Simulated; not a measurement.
A structure of (CdS)4/(CdSe)8 wurtzite (0001) superlattice on CdS off equilibrium:

```
CELL_PARAMETERS angstrom
      4.19629     0.00000     0.00000
     -2.09815     3.63410     0.00000
      0.00000     0.00000    43.07107
ATOMIC_POSITIONS crystal
  Cd 0.33333 0.66667 0.00000
  S  0.33333 0.66667 0.05962
  Cd 0.66667 0.33333 0.07928
  S  0.66667 0.33333 0.13889
  Cd 0.33333 0.66667 0.15855
  S  0.33333 0.66667 0.21817
  Cd 0.66667 0.33333 0.23783
  S  0.66667 0.33333 0.29745
  Cd 0.33333 0.66667 0.31711
  Se 0.33333 0.66667 0.38130
  Cd 0.66667 0.33333 0.40247
  Se 0.66667 0.33333 0.46666
  Cd 0.33333 0.66667 0.48783
  Se 0.33333 0.66667 0.55202
  Cd 0.66667 0.33333 0.57319
  Se 0.66667 0.33333 0.63738
  Cd 0.33333 0.66667 0.65855
  Se 0.33333 0.66667 0.72275
  Cd 0.66667 0.33333 0.74391
  Se 0.66667 0.33333 0.80811
  Cd 0.33333 0.66667 0.82928
  Se 0.33333 0.66667 0.89347
  Cd 0.66667 0.33333 0.91464
  Se 0.66667 0.33333 0.97883
```

The numbers are results of PBE (plane waves to 420 eV, PAW), not measurements. Spin–orbit coupling is left out. Its k-point mesh 9×9×1, Fermi–Dirac width 0.01 eV.

Question: What forces act on the atoms (eV/Å, in the order given), and what is the pressure?

Answer: 
```
atom     Fx     Fy      Fz
----  -----  -----  ------
Cd1   0.000  0.000   0.242
S2    0.000  0.000   0.191
Cd3   0.000  0.000  -0.153
S4    0.000  0.000   0.166
Cd5   0.000  0.000  -0.166
S6    0.000  0.000   0.165
Cd7   0.000  0.000  -0.168
S8    0.000  0.000   0.203
Cd9   0.000  0.000   0.132
Se10  0.000  0.000  -0.557
Cd11  0.000  0.000   0.532
Se12  0.000  0.000  -0.540
Cd13  0.000  0.000   0.540
Se14  0.000  0.000  -0.540
Cd15  0.000  0.000   0.540
Se16  0.000  0.000  -0.540
Cd17  0.000  0.000   0.540
Se18  0.000  0.000  -0.540
Cd19  0.000  0.000   0.540
Se20  0.000  0.000  -0.540
Cd21  0.000  0.000   0.541
Se22  0.000  0.000  -0.540
Cd23  0.000  0.000   0.544
Se24  0.000  0.000  -0.591
```

Pressure: 2.39 GPa.
